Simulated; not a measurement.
# Bi2Te3: element substitutions

Take Bi2Te3 in the Bi2Te3 type structure (space group R-3m, No. 166; a = 4.3945 Å, c = 31.3843 Å (hexagonal axes)) as the base.

Each row replaces one element on all its sites; cell and atoms are relaxed.

All numbers come from r2SCAN+rVV10, no spin-orbit coupling.

| variant | band gap | lattice parameter a |
|---|---|---|
| base | 0.68 eV | 8.304 bohr |
| Bi → As | 0.31 eV | 7.660 bohr |
| Te → Sn | zero | [?] |
| Te → In | zero | 8.308 bohr |

Question: What belongs in the blanks?

Answer: 
- Te → Sn, lattice parameter a: 8.364 bohr

Spin-orbit coupling, missing from the scalar runs, can matter with Bi and Te. No phonon test of stability was made. As relaxed here, Sn3Bi2 and In3Bi2 are hypothetical phases, not in the database extracts checked. As2Te3 is known in this structure as its metastable β phase; its usual phase is monoclinic.
